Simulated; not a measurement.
## A computed series for Hf: response to strain

The parent structure is Hf in the hcp (Mg type) structure (space group P6_3/mmc, No. 194; a = 3.198 Å, c = 5.049 Å; relaxed with 0.1 eV smearing).

Strains are applied to the cell and any free atomic positions relax.

All numbers come from r2SCAN, spin-orbit coupling left out.

Candidates:
(a) isotropic strain +1.00 %
(b) isotropic strain +3.00 %
(c) isotropic strain +2.50 %

Notes on the quantities. energy relative to the base: free energy F.

Problem. The strains are linear (each cell length grows by the given percentage). Estimate the energy relative to the base, in meV/atom, for each candidate, and list them lowest first.

Solution. (a) isotropic strain +1.00 % (+6.8 meV/atom), (c) isotropic strain +2.50 % (+41 meV/atom), (b) isotropic strain +3.00 % (+58 meV/atom)

No phonon test of stability was made. The final runs are not spin-polarised.
